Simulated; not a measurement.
Functionals compared on the (100) surface of rock-salt TaC, Mo on all Ta sites of the second plane (bottom of the slab: a bare face, its two planes held), in the program (plane waves, PAW). The structure was relaxed with PBE; the other rows are single points on it. Cutoff 420 eV (500 eV for r2SCAN).

Set-up: 12 atoms, 11.0 Å thick at the start; mesh 12x12x1; 0.1 eV smearing; dipole correction on; 4 atoms held, the rest relaxed; held to the start's symmetry, so lower structures may exist; no spin, no spin-orbit, no U. In PBE it is, or lies within 0.01 eV a 1x1 cell of, the lowest of the 2 structures of its composition computed so far; larger cells were not tried. These notes are the PBE run's.

```
functional  work function of the top face (eV)  rough cost of the single point
----------  ----------------------------------  ------------------------------
PBE                                       4.00                               –
RPBE                                      3.83  around 30 core-seconds (rough)
r2SCAN                                     ___  around 60 core-seconds (rough)
```

### Question
Fill in the missing entries.

### Answer

- r2SCAN, work function of the top face (eV): 3.98

The program is a quantum-chemistry and plane-wave code.
